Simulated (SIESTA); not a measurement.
## Several settings converged on P (Cmce, 4 atoms in the cell)

```yaml
crystal:
  lattice:
    - [1.64672, -5.21380, 0.00000]
    - [1.64672, 5.21380, 0.00000]
    - [0.00000, 0.00000, 4.35810]
  atoms:
    - { symbol: P, position: [0.10170, 0.89830, 0.91940] }
    - { symbol: P, position: [0.39830, 0.60170, 0.41940] }
    - { symbol: P, position: [0.60170, 0.39830, 0.58060] }
    - { symbol: P, position: [0.89830, 0.10170, 0.08060] }
```

Base method: GGA PBE, numerical atomic orbitals DZP, PseudoDojo PBE standard norm-conserving potentials (rewritten from UPF to PSML) in SIESTA.

Base settings: XC.functional = GGA; XC.authors = PBE; potentials = PseudoDojo PBE standard; PAO.BasisSize = DZP; PAO.EnergyShift = 0.01 Ry; MeshCutoff = 350 Ry; kgrid.MonkhorstPack = 5 5 3; OccupationFunction = FD; ElectronicTemperature = 50 meV; MaxSCFIterations = 150.

Core times come from one kind of shared machine, to one figure; runs under 30 s give none.

**The force threshold of a relaxation**

On P (Cm, 4 atoms in the cell): one atom moved by 0.15 angstrom.

In this ladder: MD.TypeOfRun = FIRE; MD.Steps = 40.

The mesh stays at the base's. The last run stopped at the cap of 40 steps with 0.0061 eV/Å left, above its threshold of 0.005 eV/Å, so its time is that of 40 steps and not of a finished relaxation.

Only quantities that move along the ladder and can be compared are tabulated.

| MD.MaxForceTol | free energy less the last step's (meV/atom) | largest force left (eV/Å) | relaxation steps | core time / last (rough) |
|---|---|---|---|---|
| 0.2 eV/Ang | 0.74 | 0.1572 | 7 | 0.2 |
| 0.1 eV/Ang | 0.23 | 0.0971 | 15 | 0.4 |
| 0.05 eV/Ang | 0.10 | 0.0498 | 26 | 0.7 |
| 0.03 eV/Ang | 0.06 | 0.0265 | 30 | 0.8 |
| 0.02 eV/Ang | 0.00 | 0.0144 | 36 | 0.9 |
| 0.005 eV/Ang | 0.00 | 0.0061 | 40 | 1 |

Coarsest MD.MaxForceTol that holds the free energy within 0.5 meV/atom of the last step, with all finer ones: 0.1 eV/Ang, at about 0.4 of the last step's time; the step before is off by 0.74 meV/atom.

**The size of the supercell around a displaced atom**

On P (Cmce, 8 atoms in the cell), and larger cells.

Steps: 2 x 1 x 1 supercell, one P atom moved by 0.02 angstrom along z; 2 x 2 x 1 supercell, one P atom moved by 0.02 angstrom along z; and last 2 x 2 x 2. The k-mesh is thinned only roughly in proportion (3 x 5 x 3, 3 x 3 x 3, 3 x 3 x 2), so its density changes too, and the small differences between steps can come from the mesh as well as from the size.

Only quantities that move along the ladder and can be compared are tabulated.

| atoms | largest change of a force by the displacement (eV/Å) | core time / last (rough) |
|---|---|---|
| 8 | 0.2437 | 0.3 |
| 16 | 0.2409 | 0.6 |
| 32 | 0.2405 | 1 |

Smallest size that holds the largest change of a force by the displacement within 0.001 eV/Å of the last step, with all finer ones: 16; the step before is off by 0.0032 eV/Å.

On the base run: the starting cell has typed, rounded lattice constants, without a prior relaxation at this level. Its lattice was rescaled by up to half a per cent. Values carry the incompleteness of an atom-centred basis. In the base run, with a pressure of about 4 GPa the cell is away from its equilibrium volume at this level.

Left out of this page: 1 run of the series failed or unconverged.
